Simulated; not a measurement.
# Mo, response to strain

The reference is Mo in the bcc (W type) structure (space group Im-3m, No. 229; a = 3.1611 Å; relaxed with 0.1 eV smearing). Axes: x, y, z lie along the cube axes.

Strains are applied to the cell and any free atomic positions relax.

Level of theory: PBE (plane waves to 420 eV, PAW, no SOC).

Candidates:
(a) uniaxial strain ε_zz = −1.00 %
(b) uniaxial strain ε_zz = +2.50 %
(c) uniaxial strain ε_zz = −2.50 %

Notes on the quantities. energy relative to the base: free energy F.

Order them by energy relative to the base, lowest first.

(a) uniaxial strain ε_zz = −1.00 % (+2.3 meV/atom), (b) uniaxial strain ε_zz = +2.50 % (+13 meV/atom), (c) uniaxial strain ε_zz = −2.50 % (+15 meV/atom)

Whether these cells are dynamically stable was not tested. All final runs are without spin polarisation.

The program is a quantum-chemistry and plane-wave code.
